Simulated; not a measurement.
Start from KTaO₃ in the cubic perovskite structure (space group Pm-3m, No. 221; a = 3.9853 Å). Axes: x, y, z lie along the cube axes.

Level of theory: PBEsol, without spin-orbit coupling.

For the base:

| Quantity | Value |
|---|---|
| Band gap | 2.14 eV |
| Shortest interatomic distance | 3.766 bohr |

Perturbation: biaxial strain −2.40 %, plane normal [001], relaxed out of plane (Cartesian); in-plane vectors clamped, the third vector free. The atoms stay on their centrosymmetric sites by symmetry (P4/mmm), so a polar displacement, which compressive strain can favour, could not arise.

Q: Predict the new band gap and in-plane stress.

A: The band gap grows by 0.048 eV to 2.18 eV; the mean in-plane stress (compression positive) comes out as +14.0 GPa.

With Ta present, leaving out spin-orbit coupling can change the band edges. Whether these cells are dynamically stable was not tested.
